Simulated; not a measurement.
The parent structure is Ru in the hcp (Mg type) structure (space group P6_3/mmc, No. 194; a = 2.722 Å, c = 4.294 Å; relaxed with 0.1 eV smearing). Axes: x lies along a and z along c of the hexagonal cell.

All numbers come from PBE, PAW, 420 eV (no spin-orbit coupling), earlier PAW set.

For the base:

| Item | Result |
|---|---|
| Pressure | 0.0 GPa |

Now apply this change: the cell is stretched by 1.08 % along y with no lateral relaxation; the atoms relax in the strained cell.

Task: What happens to the energy relative to the base?

Result: The energy grows by 2.7 meV/atom.

Task: Predict the new pressure.

Result: The pressure (mean of the normal stresses, compression positive) goes from zero to -3.2 GPa.

Stability against distortions was not tested. All final runs are without spin polarisation.
